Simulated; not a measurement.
## L1₀ (CuAu-type) CoPt: properties by level of theory

Reference values: lattice constant a 2.694 Å (measured, temperature not stated, no zero-point or thermal correction, P4/mmm two-atom cell, a_fct/√2; as tabulated in Karoui et al. (2013), arXiv:1204.5845); lattice parameter c 3.707 Å (measured, temperature not stated, no zero-point or thermal correction; as tabulated in Karoui et al. (2013), arXiv:1204.5845); magnetic moment 1.6 μB (measured, temperature not stated, Co site, our sources range from 1.60 to 1.70; as tabulated in Paudyal et al. (2004), arXiv:cond-mat/0312215).

| level (code) | lattice parameter a (Å) | lattice parameter c (Å) | bulk modulus (GPa) | formation enthalpy (eV/atom) | magnetic moment (μB) |
|---|---|---|---|---|---|
| BLYP | [?] | 3.798 | 182 | -0.090 | 1.96 |
| PBEsol | [?] | 3.665 | [?] | -0.071 | 1.87 |
| PBE-D3(BJ) | [?] | 3.681 | 239 | -0.072 | 1.90 |
| PBE-D4 | [?] | [?] | 236 | -0.068 | 1.90 |

**Question.** Fill in the missing entries.

**Answer.** 
- BLYP, lattice parameter a (Å): 2.743
- PBEsol, lattice parameter a (Å): 2.658
- PBEsol, bulk modulus (GPa): 250
- PBE-D3(BJ), lattice parameter a (Å): 2.668
- PBE-D4, lattice parameter a (Å): 2.671
- PBE-D4, lattice parameter c (Å): 3.688

Differences from the reference values (errors of the level alone only where the reference is corrected to a static lattice):

```csv
level,lattice constant a (%),lattice parameter c (%)
BLYP,+1.82,+2.45
PBEsol,-1.34,-1.13
PBE-D3(BJ),-0.97,-0.70
PBE-D4,-0.85,-0.51
```

Nearest: lattice constant a, not ranked (reference at room or unstated temperature); lattice parameter c, not ranked (reference at room or unstated temperature).

Caveats: an element that serves as reference has a cell well above its measured volume (BLYP). The program's density-functional and Hartree–Fock values are scalar-relativistic unless marked +SOC, with PAW data made under PBE.

Spin-polarised runs: BLYP (parallel moments), PBEsol (parallel moments), PBE-D3(BJ) (parallel moments), PBE-D4 (parallel moments).

Differences are worked out from the printed values.

Computed values are for the static lattice.
